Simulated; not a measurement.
Cell and atoms of amorphous Si₂₄O₄₈La: The frame is taken from the quench, at a set temperature of 300 K (mean kinetic temperature of the stretch 307 K), run with the CHGNet potential and a short-range wall. O atoms were pushed apart under 1.9 Å during the dynamics, to hinder bonds among them. The volume is set by the preparation, not predicted. It is a model cell: composition and starting density were chosen by hand, and all elements were melted together. Formal charges leave 3 electrons over. The stretch lasted under a few ps.

```xyz
73
Lattice="10.3525 0.0000 0.0000 0.0000 10.3525 0.0000 0.0000 0.0000 10.3525" Properties=species:S:1:pos:R:3 pbc="T T T"
Si     5.3600     5.2821     6.1693
Si     4.8189     9.5829     8.5666
Si     5.9510     2.2030     6.3528
Si     1.9003     5.0534     9.2336
Si    10.1761     4.8854     3.6481
Si     2.1058     8.6274     2.7850
Si     4.0805     0.1510     5.6223
Si     8.3082     8.0587    10.2355
Si     2.0759     9.4386     7.2000
Si     9.7609    10.1435     3.0887
Si     5.5276     1.6327     0.1999
Si     9.5133     2.5144     1.9988
Si     7.5436     6.3261     4.0603
Si     9.6105     9.9982     8.0556
Si     0.6110     6.7890     1.1605
Si     6.4450     7.0404     8.2729
Si     8.1855     1.8389     4.3046
Si     8.7014     7.7655     6.3698
Si     4.4870     0.2344     2.7061
Si     3.5738     3.9309     0.2045
Si     7.0231     8.7046     2.2793
Si     0.0384     5.0962     6.7873
Si     8.7258     2.5521     7.0112
Si     3.3286     7.6464     5.4156
O      9.4850     7.4034     0.8105
O      6.5030     5.5550     5.0054
O      5.0628     0.3553     9.6862
O      7.5601     6.7698     9.4182
O      2.5438     0.1660     6.0986
O      9.1447     1.2183     7.9046
O      8.5060     9.1600     2.7285
O      8.8976     2.8611     5.4875
O      0.8137     5.9147    10.1111
O      3.5250     5.3505     9.6689
O      4.0590     6.2223     5.8610
O      4.9464     0.9829     6.8199
O      4.4923     8.8772     5.5777
O      6.7937     7.1490     2.8514
O      9.4510     3.2794     0.5825
O      5.3774     8.0284     8.8965
O      0.8841     9.9271     8.1423
O      5.1410     3.5674     6.0807
O      3.1695     9.7676     2.4479
O      0.1125     3.3991     3.0190
O      7.1487     7.7722     7.0075
O      0.3509     4.9054     5.2135
O      0.7159     9.2310     3.4011
O      9.5893     3.8649     7.6447
O      7.1327     2.5848     7.4095
O      4.7872     1.4675     1.7105
O      8.0333     2.3677     2.7597
O      2.0472     8.0175     6.3969
O      1.4091     5.0612     7.6115
O      5.6475     9.4983     2.7064
O      2.1204     3.4499     9.7899
O      1.7586     7.8780     1.2744
O      7.0374     1.9478     0.0537
O      8.8605     9.2373     9.3059
O      3.2458     9.2845     8.3591
O      2.6155     7.6033     3.9279
O      8.4854     7.4731     4.8475
O      5.9687     5.5788     7.7065
O      8.5213     5.1373     3.5578
O      9.2313     0.5835     4.3836
O      0.3926     5.9774     2.6351
O      4.8062     3.0103     9.8832
O     10.0302     0.9271     1.9875
O      7.0787     8.6967     0.6517
O      4.2483     0.9157     4.1876
O      6.7916     1.5903     5.0933
O      9.2229     9.2049     6.7198
O      9.6381     6.5704     7.0992
La     7.7399     3.8889     9.7319
```

Computed with PBE, scalar-relativistic without spin-orbit coupling (plane waves to 420 eV, PAW). Sampling: the zone centre alone; Fermi-Dirac width 0.02 eV; collinear spin, started from a total moment of 1 μB (at the end a net moment of 1.0 μB).

### Question
What static pressure (without the ions' kinetic part) does the frame have on this sampling and cutoff?

### Answer
1.45 GPa

### Question
Give the DFT forces beside those of the CHGNet potential, and the mean absolute difference of the components.

### Answer

| atom | Fx | Fy | Fz | Fx CHGNet | Fy CHGNet | Fz CHGNet |
|---|---|---|---|---|---|---|
| Si1 | 0.48 | -1.62 | -0.39 | 0.69 | -1.42 | -0.61 |
| Si2 | 0.89 | -1.02 | -0.38 | 0.05 | -1.22 | 0.84 |
| Si3 | -0.79 | 0.12 | -0.45 | 0.06 | 0.23 | -0.63 |
| Si4 | 1.28 | -2.00 | -0.20 | 0.14 | -1.49 | -0.33 |
| Si5 | -1.03 | -0.89 | -0.16 | -1.20 | -1.06 | -0.27 |
| Si6 | -0.82 | -0.50 | -1.43 | -1.06 | -0.30 | -1.27 |
| Si7 | 0.95 | 0.20 | -0.11 | 0.53 | 0.15 | -0.66 |
| Si8 | 1.10 | -1.65 | -0.36 | 1.10 | -1.59 | -0.24 |
| Si9 | 1.54 | -0.59 | 1.99 | 0.86 | -0.58 | 1.36 |
| Si10 | -0.14 | -0.97 | -0.27 | -0.19 | -0.91 | -0.25 |
| Si11 | -3.67 | 1.07 | 0.17 | -2.59 | 0.77 | 0.76 |
| Si12 | 0.93 | -0.03 | -0.85 | 0.69 | 0.07 | -0.79 |
| Si13 | 0.43 | 0.90 | -0.44 | 0.46 | 0.74 | -0.56 |
| Si14 | 0.01 | 0.68 | 0.72 | -0.01 | 0.68 | 0.66 |
| Si15 | -1.54 | -2.41 | -0.52 | -1.82 | -1.97 | -0.10 |
| Si16 | -0.18 | 0.73 | -0.94 | 0.68 | 0.12 | -0.87 |
| Si17 | 0.47 | 0.73 | 1.19 | 0.59 | 0.52 | 0.81 |
| Si18 | -1.41 | -2.20 | 2.37 | -1.04 | -2.05 | 2.06 |
| Si19 | 0.57 | 1.92 | 0.32 | 0.52 | 1.31 | 0.61 |
| Si20 | 0.07 | -0.61 | 1.93 | -0.09 | -0.82 | -0.41 |
| Si21 | -1.06 | -0.81 | 0.50 | -0.69 | -0.82 | 0.50 |
| Si22 | -0.13 | 1.20 | 1.10 | -0.64 | 0.97 | 0.94 |
| Si23 | 1.50 | -0.46 | 2.22 | 1.34 | -0.30 | 2.13 |
| Si24 | 0.30 | -0.07 | 0.10 | 0.13 | -0.15 | 0.00 |
| O25 | -0.89 | 0.55 | -0.18 | -0.76 | 0.57 | -0.27 |
| O26 | -1.04 | -0.04 | 1.12 | -1.17 | -0.04 | 1.21 |
| O27 | -0.13 | -0.69 | 0.51 | -0.20 | -0.96 | -0.46 |
| O28 | 1.49 | -0.50 | 0.94 | 1.23 | -0.33 | 0.63 |
| O29 | -0.83 | 1.07 | -0.38 | -0.57 | 1.14 | -0.26 |
| O30 | 0.41 | 0.10 | -0.63 | 0.42 | 0.17 | -0.52 |
| O31 | -0.21 | 0.58 | -0.03 | -0.29 | 0.48 | 0.01 |
| O32 | -0.05 | -0.81 | -2.83 | -0.13 | -0.76 | -2.55 |
| O33 | 0.22 | 0.19 | 0.63 | 0.69 | -0.19 | 0.26 |
| O34 | -1.23 | 1.81 | -1.46 | -0.73 | 1.39 | -0.76 |
| O35 | -0.27 | 0.32 | -0.27 | -0.35 | 0.32 | -0.16 |
| O36 | -0.13 | 0.35 | -1.39 | -0.22 | -0.37 | -0.57 |
| O37 | -0.87 | -0.26 | -0.57 | -0.58 | -0.03 | -0.28 |
| O38 | 0.40 | 0.29 | 0.16 | 0.34 | 0.40 | 0.12 |
| O39 | -0.53 | -0.13 | 0.39 | -0.61 | -0.21 | 0.15 |
| O40 | -0.84 | 0.43 | 0.51 | -1.28 | 1.58 | -0.05 |
| O41 | -1.48 | 0.08 | 0.12 | -1.26 | 0.11 | 0.16 |
| O42 | -0.43 | 2.57 | -0.01 | -0.49 | 2.05 | 0.05 |
| O43 | -1.65 | -0.66 | -0.81 | -1.55 | -0.57 | -0.91 |
| O44 | -0.16 | -0.11 | 0.39 | -0.02 | -0.03 | 0.48 |
| O45 | 1.07 | -0.14 | -0.34 | 0.75 | -0.15 | -0.21 |
| O46 | -0.19 | 0.30 | -0.79 | -0.11 | 0.28 | -0.54 |
| O47 | -0.26 | 0.33 | -0.24 | -0.06 | 0.24 | -0.26 |
| O48 | -1.72 | -0.51 | -0.34 | -1.47 | -0.51 | -0.32 |
| O49 | 0.22 | 0.75 | 1.21 | -0.13 | 0.67 | 1.15 |
| O50 | 0.85 | -0.28 | -0.82 | 0.66 | 0.07 | -1.11 |
| O51 | -0.16 | -0.04 | 1.25 | -0.12 | 0.04 | 1.21 |
| O52 | 0.01 | -0.51 | 0.01 | 0.06 | -0.51 | 0.10 |
| O53 | 1.33 | 0.56 | 1.41 | 1.96 | 0.52 | 1.96 |
| O54 | 2.46 | -0.91 | 0.09 | 2.15 | -0.64 | 0.08 |
| O55 | -1.07 | 1.01 | -0.57 | -0.59 | 0.79 | 0.01 |
| O56 | 1.08 | 1.36 | 2.32 | 1.11 | 1.21 | 2.03 |
| O57 | 2.24 | 0.06 | 0.36 | 1.91 | 0.10 | 0.11 |
| O58 | 0.92 | 0.91 | -1.09 | 0.86 | 0.81 | -0.98 |
| O59 | -0.87 | 0.27 | -0.40 | 0.09 | 0.27 | -0.36 |
| O60 | 1.22 | -0.51 | 0.44 | 1.22 | -0.55 | 0.42 |
| O61 | -0.38 | -1.03 | -2.00 | -0.42 | -0.95 | -1.81 |
| O62 | -0.44 | -0.62 | -0.64 | -0.58 | -0.52 | -0.43 |
| O63 | 0.75 | -0.05 | 0.08 | 0.83 | 0.01 | 0.19 |
| O64 | -0.56 | 0.52 | 1.01 | -0.51 | 0.52 | 1.07 |
| O65 | 1.32 | 1.51 | -1.71 | 1.43 | 1.57 | -1.76 |
| O66 | 1.25 | -0.96 | -0.24 | 0.20 | -0.21 | 0.33 |
| O67 | 0.47 | 0.91 | -1.12 | 0.46 | 0.83 | -1.11 |
| O68 | -0.84 | 0.43 | 1.34 | -0.94 | 0.41 | 1.17 |
| O69 | 0.20 | -0.47 | 0.80 | 0.26 | -0.38 | 0.90 |
| O70 | -0.31 | -0.45 | -0.93 | -0.66 | -0.36 | -0.59 |
| O71 | 0.68 | 0.98 | -0.83 | 0.66 | 0.97 | -0.66 |
| O72 | -0.46 | -0.37 | -0.81 | -0.34 | -0.25 | -0.75 |
| La73 | -0.31 | 0.12 | 0.29 | 0.34 | 0.14 | 0.19 |
(forces in eV/Å)
Mean absolute difference 0.231 eV/Å against an r.m.s. DFT component of 0.98 eV/Å.
